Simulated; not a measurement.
Worked calculations on one periodic cell of amorphous Hf18O35F2: Hf18O35F2, 55 atoms, volume 712.8 Å³, made by a melt-quench on the CHGNet potential and relaxed with DFT. O and F atoms were pushed apart under 1.9 Å during the dynamics, to hinder bonds among them. It is a model cell: composition and starting density were chosen by hand, and all elements were melted together. Cycles of charging were run to anneal it. These are PBE, scalar-relativistic without spin-orbit coupling (plane waves to 420 eV, PAW) values and carry that method's errors. Sampling: a 2×2×2 Γ-centred mesh; Fermi-Dirac width 0.02 eV; no spin polarisation. Its volume was held where the quench left it, its shape was held as a cube, and it stands at a mean pressure of 2.1 GPa with stress components up to 3.4 GPa; the relaxation ran on the zone centre alone. Its density went from a set 8.88 to 8.88 g/cm³. The cell is small and was quenched far faster than a real film, so it is one sample of the glass.

### Question
Count formal charges (Hf +4, O -2, F -1). What does the count lead one to expect at the Fermi level, and what does the calculation give?

### Answer
18 × (+4) + 35 × (-2) + 2 × (-1) = 0. The charges balance, so the anion-derived valence states can be full and a gap can open. On this mesh the highest filled and lowest empty level lie 3.93 eV apart, the PBE gap of this cell, with a localised state at one edge or both.

Four energies for an added electron at PBE on the zone centre alone (charged cells in a uniform background, spin-polarised): neutral at the neutral geometry -304550.297 eV; charged at the neutral geometry -304534.525 eV; charged and relaxed -304534.644 eV; neutral at the charged geometry -304550.023 eV.

### Question
Find the two relaxation energies and their sum, the reorganisation energy.

### Answer
On charging: -304534.525 − (-304534.644) = 0.119 eV. On discharging: -304550.023 − (-304550.297) = 0.274 eV. The sum is 0.393 eV. The carrier's level spreads over 10 of the 55 atoms' worth, so it counts as partly localised, most on one Hf atom with neighbours O 2.04 Å, O 2.04 Å, O 2.09 Å, O 2.10 Å, O 2.15 Å, O 2.35 Å (neutral geometry). The values are uncorrected: the image energy of a point charge in this cell, 2.84 × 14.40 / (2 × 8.9) = 2.3 eV before screening, is screened by electrons alone at the fixed geometry and by ions too after relaxing, and the carrier can be spread before it relaxes, so the charging term can be off by up to that value times 1/ε∞, some tenths of an eV. The discharging term compares two neutral cells, so its energies hold no image energy. PBE's self-interaction favours spread-out carriers, so a hybrid can localise more.

Four energies for a hole at PBE on the zone centre alone (charged cells in a uniform background, spin-polarised): neutral at the neutral geometry -304550.297 eV; charged at the neutral geometry -304561.948 eV; charged and relaxed -304562.400 eV; neutral at the charged geometry -304549.183 eV.

### Question
Find the two relaxation energies and their sum, the reorganisation energy.

### Answer
On charging: -304561.948 − (-304562.400) = 0.452 eV. On discharging: -304549.183 − (-304550.297) = 1.114 eV. The sum is 1.566 eV. The carrier's level spreads over 3 of the 55 atoms' worth, so it counts as localised, most on one O atom with neighbours Hf 2.02 Å, Hf 2.02 Å (neutral geometry). The values are uncorrected: the image energy of a point charge in this cell, 2.84 × 14.40 / (2 × 8.9) = 2.3 eV before screening, is screened by electrons alone at the fixed geometry and by ions too after relaxing, and the carrier can be spread before it relaxes, so the charging term (the discharging one compares two neutral cells) can be off by up to that value times 1/ε∞, some tenths of an eV. PBE's self-interaction favours spread-out carriers, so a hybrid can localise more.
